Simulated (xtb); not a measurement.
xtb 6.7.1, GFN2-xTB: Nb(NMe2)4(OSiH3) (C[N](C)[Nb]([O][SiH3])([N](C)C)([N](C)C)[N](C)C), 42 atoms. The geometry is a generated start, not checked to be a minimum at this level.

| Quantity | Value |
|---|---|
| method | GFN2-xTB |
| --acc | 1 (default) |
| --etemp (K) | 300 (default) |
| detailed input (--input) | none: ANC optimiser, Lindh (1995) Hessian, microcycle=20, maxdispl=1.0, hlow=0.01 (default) |
| basis functions | 99 |
| valence electrons | 94 |

Charge 0 and multiplicity 1 are set for this test and not shown to be the ground state.

The structure is relaxed from this start with --opt LEVEL for the levels crude, sloppy, loose, lax, normal, tight, vtight, extreme, once each. Up to the end of the extreme run atoms move by at most 1.1 Å along an axis.

### Question
What is the loosest level that ends within 20 meV of the extreme run, and how many cycles does it take?

### Answer
normal: 22 cycles against 94, ending 3.8 meV above.

| level | cycles | energy above the extreme run (meV) | gradient norm (eV/Å) |
|---|---|---|---|
| crude | 1 | 36 | 0.078 |
| sloppy | 1 | 36 | 0.078 |
| loose | 1 | 36 | 0.078 |
| lax | 1 | 36 | 0.078 |
| normal | 22 | 3.8 | 0.014 |
| tight | 27 | 3.6 | 0.011 |
| vtight | 90 | under 0.01 | 0.0015 |
| extreme | 94 | — | 0.00086 |
